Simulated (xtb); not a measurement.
xtb 6.7.1, GFN2-xTB: W(NMe)(S)(NMe2)2 (C[N]=[W](=[S])([N](C)C)[N](C)C), 25 atoms. The geometry is a generated start, not checked to be a minimum at this level.

```yaml
method: GFN2-xTB
"--acc": 1 (default)
"--etemp (K)": 300 (default)
detailed input (--input): "none: ANC optimiser, Lindh (1995) Hessian, microcycle=20, maxdispl=1.0, hlow=0.01 (default)"
basis_functions: 67
valence_electrons: 62
```

```xyz
25

W      0.1400    -0.4986     0.5326
N      0.8226    -1.7491    -0.5381
C      1.2562    -2.9184    -1.2000
H      1.0080    -2.8900    -2.2722
H      2.3439    -3.0446    -1.1038
H      0.7736    -3.8041    -0.7583
S      0.1631    -1.2385     2.6031
N     -1.7224     0.0093     0.0763
C     -2.9143    -0.6215     0.6241
C     -2.0250     0.6823    -1.1774
H     -3.7047     0.1247     0.7929
H     -3.3136    -1.3844    -0.0661
H     -2.6722    -1.1005     1.5802
H     -2.4078    -0.0236    -1.9334
H     -2.7947     1.4543    -1.0233
H     -1.1206     1.1664    -1.5695
N      1.2599     1.1045     0.4073
C      1.0178     2.0798     1.4608
C      2.5101     1.3578    -0.2763
H      1.8066     2.0358     2.2313
H      1.0049     3.1027     1.0512
H      0.0446     1.8818     1.9353
H      2.5099     2.3552    -0.7435
H      3.3606     1.3147     0.4250
H      2.6535     0.6041    -1.0582
```

Charge 0 and multiplicity 1 are set for this test and not shown to be the ground state.

The structure is relaxed from this start with --opt LEVEL for the levels crude, sloppy, loose, lax, normal, tight, vtight, extreme, once each. Up to the end of the extreme run atoms move by at most 2.1 Å along an axis.

Question: What is the loosest level that ends within 5 meV of the extreme run, and how many cycles does it take?

Answer: normal: 48 cycles against 68, ending 0.69 meV above.

```tsv
level	cycles	energy above the extreme run (meV)	gradient norm (eV/Å)
crude	1	89	0.19
sloppy	1	89	0.19
loose	1	89	0.19
lax	3	88	0.12
normal	48	0.69	0.031
tight	62	0.031	0.0040
vtight	68	under 0.01	0.0019
extreme	68	—	0.0019
```
